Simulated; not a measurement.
Magnetic orders in RbMnF3

Start from RbMnF3 in the cubic perovskite structure (space group Pm-3m, No. 221; ferromagnetic).

Space group Pm-3m (No. 221); a = b = c = 4.2225 Å, α = β = γ = 90.00°

| atom | site | symmetry | x | y | z |
|---|---|---|---|---|---|
| Rb | 1a | m-3m | 0.0000 | 0.0000 | 0.0000 |
| Mn | 1b | m-3m | 0.5000 | 0.5000 | 0.5000 |
| F | 3c | 4/mm.m | 0.0000 | 0.5000 | 0.5000 |

Each order is relaxed in cell and atoms; arrows give the starting signs on the magnetic atoms.

Computed with plane-wave PAW DFT at the PBEsol level (unnamed code 420 eV), no spin-orbit coupling.

Notes on the quantities. energy relative to the base: σ→0; to 0.01 eV only: unlike meshes or grids; gap character: in this cell's own zone, which can be folded.

```csv
variant,energy relative to the base,band gap,largest site moment,gap character
base,0 meV/atom,1.37 eV,4.16 μB,–
"↑↓ start, q = (0, 1/2, 1/2), 10 atoms",-11 meV/atom,2.07 eV,4.11 μB,"indirect, R → Γ"
"↑↓ start, q = (0, 0, 1/2), 10 atoms",-6 meV/atom,1.54 eV,4.13 μB,"indirect, A → Z"
non-magnetic,+0.52 eV/atom,zero,–,–
"↑↓ start, q = (1/2, 1/2, 1/2), 10 atoms",-16 meV/atom,2.62 eV,4.09 μB,"indirect, L → Γ"
```

Other magnetic orders, which the real material may have, were not ruled out. Whether these cells are dynamically stable was not tested. No Hubbard U is applied, and correlation can decide whether such a compound is a metal. Spin-polarised in the final run: ↑↓ start, q = (0, 1/2, 1/2), 10 atoms, base, ↑↓ start, q = (0, 0, 1/2), 10 atoms and ↑↓ start, q = (1/2, 1/2, 1/2), 10 atoms; the other runs are not. Many cubic perovskites are stable only at high temperature; tilts and polar distortions were not tested. Labels are those of the standard path for the cell's own space group.
